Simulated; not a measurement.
Response to strain in ZnO

The reference is ZnO in the wurtzite structure (space group P6_3mc, No. 186; a = 3.230 Å, c = 5.214 Å).

Strains are applied to the cell and any free atomic positions relax.

Level of theory: PBEsol/PAW, no spin-orbit coupling.

| isotropic strain (%) | band gap (eV) |
|---|---|
| 0 | 0.70 |
| 0.6 | 0.68 |
| 1.2 | 0.65 |
| 1.8 | 0.63 |
| 2.4 | ? |
| 3 | 0.58 |

Q: Fit E_g = E₀ + Dε (ε in %) to the rows shown and predict the withheld row.

A: Least squares on the printed values gives E₀ = 0.70 eV, D = -40.3 meV per % of strain (largest residual 0.00 eV); this predicts 0.60 eV, and the run gives 0.60 eV, in agreement.

No phonon test of stability was made.
